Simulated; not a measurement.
Starting structure for CO on the 1x1 (10-10) surface of wurtzite ZnO (cut with top plane O + Zn), one in a 2x1 cell, started at the site 'top Zn'.

```xyz
34
Lattice="6.5590 0.0000 0.0000 0.0000 5.2938 0.0000 0.0000 0.0000 28.5000" Properties=species:S:1:pos:R:3 pbc="T T T"
O      1.6397     1.9980     9.5337
O      4.9192     1.9980     9.5337
Zn     1.6397     5.4592     9.8703
Zn     4.9192     5.4592     9.8703
O      0.0000     4.6170    10.4747
O      3.2795     4.6170    10.4747
Zn     0.0000     2.6193    10.3425
Zn     3.2795     2.6193    10.3425
O      0.0000     1.9680    12.3364
O      3.2795     1.9680    12.3364
Zn     0.0000     5.2726    12.4339
Zn     3.2795     5.2726    12.4339
O      1.6397     4.6064    13.3227
O      4.9192     4.6064    13.3227
Zn     1.6397     2.5965    13.2567
Zn     4.9192     2.5965    13.2567
O      1.6397     1.9595    15.1773
O      4.9192     1.9595    15.1773
Zn     1.6397     5.2434    15.2433
Zn     4.9192     5.2434    15.2433
O      0.0000     4.6149    16.1636
O      3.2795     4.6149    16.1636
Zn     0.0000     2.6257    16.0661
Zn     3.2795     2.6257    16.0661
O      0.0000     1.9701    18.0253
O      3.2795     1.9701    18.0253
Zn     0.0000     5.2662    18.1575
Zn     3.2795     5.2662    18.1575
O      1.6397     4.6449    18.9663
O      4.9192     4.6449    18.9663
Zn     1.6397     2.8123    18.6297
Zn     4.9192     2.8123    18.6297
C      1.6397     2.8123    21.0863
O      1.6397     2.8123    22.2363
```

Calculation: PBE with D3(BJ) dispersion (plane waves to 420 eV, PAW).

Model: 34-atom slab, 9.4 Å thick at the start under the adsorbate (thin: gaps and levels are the slab's own), 3x4x1 mesh, Fermi-Dirac 0.01 eV, dipole correction, 16 atoms held, the rest relaxed; start symmetry kept, larger cells not searched; no spin, no spin-orbit, no U. Held atoms (counted from 1): 1, 2, 3, 4, 5, 6, 7, 8, 9, 10, 11, 12, 13, 14, 15, 16.

### Question
Which atoms move most when this structure relaxes, how far, and what energy is gained?

### Answer
the energy falls by 0.27 eV. At the end it is bonded to Zn. In D3-corrected PBE it is, or lies within 0.03 eV of, the lowest of the starts that converged. Moves over a fifth of the largest (Å, atoms counted from 1):

```tsv
atom	Δx	Δy	Δz
O34	0.00	-1.86	-0.64
C33	0.00	-1.38	-0.52
```

Path of the relaxation:

```tsv
step	E − E_final (eV)
1	0.271
5	0.108
8	0.085
11	0.082
13	0.071
16	0.037
19	0.004
23	0.000
```
